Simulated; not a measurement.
Take Mg$_{2}$Ge in the anti-fluorite structure (space group Fm-3m, No. 225; a = 6.2865 Å) as the base. Axes: x, y, z lie along the cube axes.

Structures relaxed with the program, LDA, PAW, cutoff 420 eV, no SOC.

Base:

Simulated powder pattern, Cu Kα1, λ = 1.54056 Å (kinematic, ideal powder, no thermal factors, no anomalous dispersion; the 8 strongest lines at most, above 2 %, up to 2θ = 90°):

```tsv
2θ (°)	I/Imax (%)	hkl
24.51	90	(111)
40.55	100	(220)
47.96	43	(311)
58.70	16	(400)
64.56	17	(331)
73.78	32	(422)
79.09	13	(333)
87.76	9.9	(440)
```

After one change:

Simulated powder pattern, Cu Kα1, λ = 1.54056 Å (kinematic, ideal powder, no thermal factors, no anomalous dispersion; the 8 strongest lines at most, above 2 %, up to 2θ = 90°):

| 2θ (°) | I/Imax (%) |
|---|---|
| 24.46 | 100 |
| 40.45 | 74 |
| 40.55 | 37 |
| 47.75 | 16 |
| 47.93 | 32 |
| 58.70 | 12 |
| 64.39 | 13 |
| 73.71 | 23 |

### Question
Which change produced these results?
(A) uniaxial strain ε_zz = −3.00 %
(B) uniaxial strain ε_zz = +0.50 %
(C) uniaxial strain ε_zz = −1.50 %
(D) uniaxial strain ε_zz = −0.50 %

### Answer
B, uniaxial strain ε_zz = +0.50 %. Its volume per atom is 20.81 Å³ against 20.70 Å³, and its space group is I4/mmm (No. 139).

Stability against distortions was not tested. All final runs are without spin polarisation.
